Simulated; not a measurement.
```
CELL_PARAMETERS angstrom
      4.30744     0.00000     0.00000
      2.15372     3.73035     0.00000
      2.15372    -1.24345     3.41334
ATOMIC_POSITIONS crystal
  Hg 0.00451 0.99774 0.99323
  S  0.49549 0.25226 0.75677
```

No spin polarisation.

Computed with PBE (PAW; 420 eV plane waves; scalar-relativistic without spin-orbit coupling). Settings: 10×10×10 k-points, 0.05 eV Fermi–Dirac smearing.

### Question
What pressure (mean of the normal stresses, compression positive) does the calculation give?

### Answer
-1.0 GPa.

### Question
What is the computed band gap?

### Answer
Zero.

### Question
What space group does the calculation give?

### Answer
R3m (No. 160).

Spin-orbit coupling, missing from the scalar runs, can matter with Hg. The cells carry an imposed strain or load. No phonon test of stability was made. All final runs are without spin polarisation. The cell was made from HgS in the zinc blende structure (space group F-43m, No. 216) by this change: biaxial strain +1.67 %, plane normal [111], relaxed out of plane. Gaps under 0.05 eV, about the width of the smearing, are given as zero. A zero or small gap of HgS can be the functional's error rather than a property of the material.
